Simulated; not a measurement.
Input and output of a self-consistent single point for Cs2O2 (Cmcm, 4 atoms in the cell) (unnamed code)

Computed with LDA (PW92), PAW files made with PBE (plane waves; the unnamed code).

Input:

Unnamed-code input:
```yaml
crystal:
  lattice:
    - [2.04872100, -6.25748800, 0.00000000]
    - [2.04872100, 6.25748800, 0.00000000]
    - [0.00000000, 0.00000000, 4.47423400]
  atoms:
    - { symbol: Cs, position: [0.62506000, 0.37494000, 0.75000000] }
    - { symbol: Cs, position: [0.37494000, 0.62506000, 0.25000000] }
    - { symbol: O, position: [0.88318000, 0.11682000, 0.75000000] }
    - { symbol: O, position: [0.11682000, 0.88318000, 0.25000000] }
kpoints:
  mp_grid:
    grid: [7, 7, 6]
hamiltonian:
  xc: lda
  pseudopotentials:
    paw: { folder: ./paw }
    kind: paw
scf:
  occupations:
    method: fermi_dirac
    width: 0.1
output:
  forces: true
  eigenvalues: true
  stress: true
```

Log, with long lists cut:

```
WARN basis.ecutwfc = 420 eV, the default
Pseudopotentials: kind: paw
Pseudopotential: Cs, paw, valence charge 9
Pseudopotential: O, paw, valence charge 6
Crystal: 4 atoms, lattice volume = 114.718 Å³
Basis set: ecut = 420 eV, 2249 PW (Γ)
Bands: 19, of which v1, the nominal top of the filled ones, is band 15 counted from 1 (14 counted from 0)
Symmetry: 8 space group operations
Space group: Cmcm (ITA 63), of the structure as read, at distance tolerance 4.9e-5 Å
k-points: 64 of 294
PAW frozen core: Cs, regenerated for the run's functional, and the local potential with it
PAW frozen core: O, regenerated for the run's functional, and the local potential with it
Initial density: superposition of atomic densities (chi_scale 0.1, normalization cell, long waves kept (reshape's long-wave potential 0.01 eV rms))
Initial wavefunctions: pseudopotential atomic-orbital guess
Eigensolver: davidson
Functional: x = slater, c = lda
SCF iter   1: F=—  HF=-12119.994952 eV  |F-HF|=—  |Δ(HF+E_count)|=         —  Δρ=1.11e-1  dr2=1.43e1  ethr=3.10e-3  ⟨swp⟩=6.1  Hψ=6408  notcnv=0
all-band conjugate gradients solve this SCF's bands
preconditioner: auto → Kerker (q_TF=auto, 2.182 Å⁻¹)
SCF iter   2: F=—  HF=-12117.244484 eV  |F-HF|=—  |Δ(HF+E_count)|=    2.75e0  Δρ=2.12e-2  dr2=8.62e-1  ethr=3.10e-3  ⟨swp⟩=2.9  Hψ=2942  notcnv=1
SCF iter   3: F=—  HF=-12117.082817 eV  |F-HF|=—  |Δ(HF+E_count)|=   1.62e-1  Δρ=8.57e-3  dr2=1.61e-1  ethr=2.87e-3  ⟨swp⟩=2.0  Hψ=1737  notcnv=0
SCF iter   4: F=—  HF=-12117.029338 eV  |F-HF|=—  |Δ(HF+E_count)|=   5.35e-2  Δρ=5.40e-3  dr2=1.28e-2  ethr=5.37e-4  ⟨swp⟩=2.9  Hψ=2770  notcnv=0
SCF iter   5: F=—  HF=-12117.028079 eV  |F-HF|=—  |Δ(HF+E_count)|=   1.26e-3  Δρ=2.37e-3  dr2=3.22e-3  ethr=4.28e-5  ⟨swp⟩=1.0  Hψ=1228  notcnv=0
SCF iter   6: F=—  HF=-12117.028154 eV  |F-HF|=—  |Δ(HF+E_count)|=   7.51e-5  Δρ=5.95e-4  dr2=4.20e-4  ethr=1.07e-5  ⟨swp⟩=1.0  Hψ=1216  notcnv=0
SCF iter   7: F=—  HF=-12117.028192 eV  |F-HF|=—  |Δ(HF+E_count)|=   3.83e-5  Δρ=2.86e-4  dr2=4.43e-5  ethr=1.40e-6  ⟨swp⟩=2.0  Hψ=1953  notcnv=0
SCF iter   8: F=—  HF=-12117.028191 eV  |F-HF|=—  |Δ(HF+E_count)|=   1.58e-6  Δρ=7.80e-5  dr2=6.34e-6  ethr=1.48e-7  ⟨swp⟩=1.0  Hψ=1216  notcnv=0
SCF iter   9: F=—  HF=-12117.028191 eV  |F-HF|=—  |Δ(HF+E_count)|=   2.64e-8  Δρ=1.53e-5  dr2=4.27e-7  ethr=2.11e-8  ⟨swp⟩=2.0  Hψ=1751  notcnv=0
SCF iter  10: F=-12117.028191 eV  HF=-12117.028191 eV  |F-HF|=2.28e-8  |Δ(HF+E_count)|=   1.02e-8  Δρ=3.88e-6  dr2=5.76e-8  ethr=3.33e-10  ⟨swp⟩=5.5  Hψ=5559  notcnv=0
SCF 1 converged in 10 iterations: F = -12117.028191 eV  dr2 = 5.76e-8
SCF converged after 10 iterations
Free energy (F): -12117.028191 eV
Harris-Foulkes:  -12117.028191 eV  (|F-HF|=2.28e-8)
Internal energy: -12116.680582 eV  (E = F + TS)
E sigma→0 (E₀):  -12116.854386 eV
Entropy (-TS):   -0.347609 eV (-86.902 meV/atom)
Fermi energy:    3.227344 eV
--- Per-component energies (eV) ---
  E_band       = -120.660438
  E_kinetic    = 612.823664
  E_local      = -1180.013262  (includes V_loc(G=0)·N_el)
  E_nonlocal   = 159.316753
  E_hartree    = 421.141960
  E_xc         = -493.475992
  E_vxc        = -452.115542  (∫ρ·V_xc dr)
  E_paw        = -10092.633915  (= ΣΔE_a)
  E_vpaw       = -102.957035  (= ΣTr[D̂ρ^β])
  E_aug_tail   = 0.001478  (compensation charges beyond the density's cutoff)
  E_ewald      = -1544.576231
  E_core_change = 0.734962  (= ΣΔE_core)
  E_smearing   = -0.347609  (= −TS)
  E_closure    = 0.000000  (closes the sum)
  Σ components = -12117.028191   (vs F -12117.028191, Δ=0.00e0)
--- Forces (eV/Å), atoms counted from 1 ---
  atom   1  Cs     0.00000000    -0.02420874     0.00000000
  atom   2  Cs     0.00000000     0.02420874     0.00000000
  atom   3  O      0.00000000     0.10255118     0.00000000
  atom   4  O      0.00000000    -0.10255118     0.00000000
  max |Σ_I F_I| component: 0.00e0 eV/Å
--- Stress (GPa, compression-positive) ---
       -5.459343       0.000000       0.000000
        0.000000      -3.323298       0.000000
        0.000000       0.000000      -5.214869
  P = ⅓ Tr σ = -4.6658 GPa (-46.658 kbar)
  The stress holds the Pulay correction. Without it, at fixed plane waves, as pw.x and ABINIT print it: P = -4.8438 GPa
--- Band table (eV; the first three rows and the last of 64) ---
  k-point 0: bands = ["-16.5932", "-16.3421", "-11.2640", "-11.2541", "-4.0682", "-3.4127", "-2.8345", "-2.8318", "-2.8239", "-2.6300", "3.0522", "3.1690", "3.1722", "3.1808", "3.1844", "3.2461", "7.4604", "8.1570", "9.1304"]
  k-point 1: bands = ["-16.5635", "-16.3445", "-11.2968", "-11.2851", "-3.9801", "-3.3912", "-2.8721", "-2.8012", "-2.7919", "-2.7117", "2.9454", "2.9873", "3.0499", "3.0629", "3.0891", "3.1997", "7.9133", "8.4306", "9.3770"]
  k-point 2: bands = ["-16.4905", "-16.3623", "-11.3602", "-11.3498", "-3.7406", "-3.3454", "-2.9678", "-2.9231", "-2.7315", "-2.7260", "2.6246", "2.6363", "2.8186", "2.8255", "3.0724", "3.1351", "8.8504", "8.9196", "9.8702"]
  k-point 63: bands = ["-16.4101", "-16.4101", "-11.4015", "-11.4015", "-3.6296", "-3.6296", "-2.7033", "-2.7033", "-2.6979", "-2.6979", "2.3486", "2.3486", "2.7362", "2.7362", "2.8807", "2.8807", "8.9919", "8.9919", "10.2729"]
```

The run converged in 10 iterations. It was done without spin polarization. This cell is not the known caesium peroxide: its oxygens are not bonded in pairs, which leaves holes in the O 2p bands. A magnetic state, not tried here, may lie lower in energy.

The starting cell comes from a database of computed structures (which also holds hypothetical and non-ambient phases and stackings), without a prior relaxation at this level. Its lattice was rescaled by a random factor within 2.5 % of one. With a pressure of about -5 GPa the cell is away from its equilibrium volume at this level. The unnamed code's pressure includes its estimate of the finite-basis (Pulay) stress. The run gives no clean gap (levels at the Fermi energy touch, overlap or are partly filled at this smearing), which alone does not show that the compound is a metal.
